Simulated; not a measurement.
A stack in vacuum: In-slab (four close-packed hexagonal layers of indium, √3×√3) on WSe2 (√3×√3), started at antiparallel, no shift (WSe2 trigonal-prismatic (1H); the planes next to the gap being Se below and In above; layers strained to one cell); the local minimum reached from a spacing of 2.9 Å, and another start can end elsewhere.

Calculation: PBE+D3(BJ) (plane waves to 420 eV, PAW). Scalar-relativistic, without spin–orbit coupling; with elements this heavy it can move edges by tenths of an eV. Its k-point mesh 9×9×1, Fermi–Dirac width 0.05 eV. A dipole correction is on.

Predict its spacing, binding and band alignment.


```
Item                                                                                                                       Result
---------------------------------------------------------------------------------------------------------------  ----------------
gap between facing atomic planes                                                                                           3.01 Å
step of the vacuum level across the stack (top less bottom)                                                              -0.32 eV
in-plane strain of In-slab against the same thin slab relaxed alone                                                        -0.8 %
interaction energy of the frozen layers                                                                              -38.6 meV/Å²
interaction energy without the D3 term at this geometry                                                               -1.7 meV/Å²
work functions of the lower and upper faces                                                                      3.98 and 3.66 eV
electron and hole barriers of WSe2, by shifting the isolated sheet's edges rigidly with the potential inside it  0.54 and 1.10 eV
work function of the free In-slab face                                                                                    3.75 eV
electron barrier by the Schottky–Mott rule, from the layers frozen as in the stack                                        0.34 eV
```
